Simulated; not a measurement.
Step 1 of the relaxation of C vacancy + C vacancy + Si interstitial in graphene, charge 0: positions (Å) and forces (eV/Å). The numbers are results of PBE, PAW (plane waves to 420 eV), not measurements. 3×3×1 Γ-centred k-points, no spin polarisation. The relaxation began from host sites, with small random moves.

```
71
Lattice="14.7989 0.0000 0.0000 -7.3995 12.8162 0.0000 0.0000 0.0000 20.0000" Properties=species:S:1:pos:R:3:forces:R:3 pbc="T T T"
C     -1.1766     3.5673    10.0186   -5.4448   -0.2292   -0.6674
C     -0.0401     2.8835     9.9728    5.8531   -1.6656    0.7109
C     -2.4635     5.7045    10.0010   -0.2383   -0.8611   -0.0562
C     -1.2340     4.9773     9.9942    0.3840    0.7282    0.1851
C     -3.7000     7.8264     9.9931    0.0286    0.1182    0.0511
C     -2.4723     7.1162     9.9944    0.5794    0.3587    0.0107
C     -4.9320     9.9692    10.0089    0.4678   -0.5998   -0.4267
C     -3.6994     9.2480    10.0038    0.2014    0.3625    0.0054
C     -6.1381    12.0724    10.0424   -3.2167    0.2865    0.3450
C     -4.8953    11.3863     9.9537   -1.6554    1.1429    1.2056
C      2.4502     1.4447     9.9461   -0.0954    2.3404   -0.0416
C      3.7002     0.7694     9.9824   -1.2370   -2.2405    0.3629
C      1.2127     3.5081     9.9783   -1.6101    6.0741    0.0757
C      2.4141     2.8491    10.0293    4.8185   -0.6596   -0.7473
C     -0.0089     5.6954     9.9989    0.0113    0.8250   -0.0909
C      1.2273     5.0425     9.9878    0.2186   -3.7149   -0.0266
C     -1.2260     7.8272     9.9981   -0.7551    0.5831    0.0423
C     -0.0049     7.1277     9.9992    0.1915   -0.2239   -0.0159
C     -2.4621     9.9760    10.0004   -0.4241   -0.7740    0.0962
C     -1.2319     9.2612    10.0073   -0.2519   -0.4908   -0.1340
C     -3.7000    12.1294    10.0545    1.1631   -0.1073   -1.1418
C     -2.4685    11.3882    10.0078   -0.2478    1.2702    0.2155
C      4.9415     1.4229    10.0027    0.2307    0.7808   -0.0974
C      6.1736     0.7097     9.9954   -0.2856   -0.1304    0.0969
C      3.7282     3.5081     9.9907   -3.3873    3.3517    0.4964
C      4.9310     2.8554     9.9952    1.3431   -1.2992    0.0335
C      2.4667     5.7032    10.0055   -0.0699    0.2098   -0.1265
C      3.6914     4.9873    10.0010    0.8830   -1.3948   -0.0315
C      1.2297     7.8329     9.9917   -0.0932    0.0731    0.0543
C      2.4600     7.1151     9.9963    0.6666    0.7958    0.0503
C     -0.0060     9.9624    10.0035    0.3835    0.3442   -0.0430
C      1.2287     9.2624     9.9953    0.2144   -0.4630    0.0536
C     -1.2308    12.1075     9.9920    0.1616   -0.4061    0.0716
C      0.0012    11.3854     9.9943   -0.0309    0.3790    0.0178
C      7.4047     1.4171    10.0024   -0.1111    0.4800   -0.0300
C      8.6310     0.7206     9.9978    0.2232   -0.8033   -0.0361
C      6.1665     3.5632    10.0084    0.3777    0.1742   -0.1624
C      7.4055     2.8450    10.0059   -0.6228   -0.0326    0.0227
C      4.9241     5.6952     9.9986   -0.0053   -0.1073   -0.0033
C      6.1745     4.9873     9.9988   -0.8654   -0.4337    0.0708
C      3.7045     7.8387     9.9962   -0.6354   -0.3471   -0.0088
C      4.9240     7.1193     9.9995    0.2910    0.0697   -0.0074
C      2.4701     9.9602    10.0023   -0.6464    0.8792   -0.0409
C      3.6961     9.2622     9.9943    0.5872   -0.1068    0.0180
C      1.2395    12.0983     9.9973   -0.4760    0.4232    0.0111
C      2.4618    11.3967    10.0063    0.5549   -0.8772   -0.0732
C      9.8648     1.4194     9.9924    0.1455    0.8253    0.0191
C     11.0986     0.7058     9.9935   -0.6680   -0.6209    0.2403
C      8.6253     3.5587    10.0049    0.4316   -0.0781    0.0152
C      9.8627     2.8564     9.9994   -0.3220   -0.6860    0.0341
C      7.3936     5.6896    10.0020    0.5792    0.2278   -0.0002
C      8.6263     4.9792    10.0039   -0.0546    0.1883   -0.0075
C      6.1634     7.8236     9.9996    0.1390    0.2555   -0.0034
C      7.4008     7.1118    10.0030   -0.2237    0.1888   -0.0384
C      4.9327     9.9653     9.9915   -0.0122    1.2885    0.1801
C      6.1626     9.2494     9.9953   -0.3219    0.2274   -0.2076
C      3.7051    12.0989    10.0049    0.0347    0.5212   -0.0024
C      4.9599    11.4441    10.0135   -0.5485   -2.7966   -0.1620
C     12.3337     1.3682    10.0221   -0.2117    2.9378   -0.6152
C     13.5270     0.6666    10.0069    2.7153    0.9124   -0.3042
C     11.0970     3.5657    10.0067    0.1378   -0.5230   -0.3156
C     12.2931     2.8414     9.9552    2.5233   -0.4883    0.9767
C      9.8578     5.6923    10.0002    0.6421   -0.0648    0.0077
C     11.1067     4.9830    10.0049   -0.4907    0.7468    0.0160
C      8.6273     7.8250    10.0002    0.2901    0.5878    0.0136
C      9.8695     7.1180     9.9920   -0.4745   -0.1421    0.0752
C      7.3648    10.0092     9.9733    1.3175   -1.3944    0.4933
C      8.6354     9.2642    10.0030   -1.1468    0.4169   -0.1565
C      6.2019    12.1525    10.0008   -3.5956   -2.7166    0.4893
C      7.3869    11.4266    10.0475    2.8481   -2.5148   -0.7192
Si     0.6491     1.1005    10.0385   -1.1623   -1.3805   -0.3220
```

The cell's energy here lies 3.23 eV above the relaxed end, reached after 7 steps.
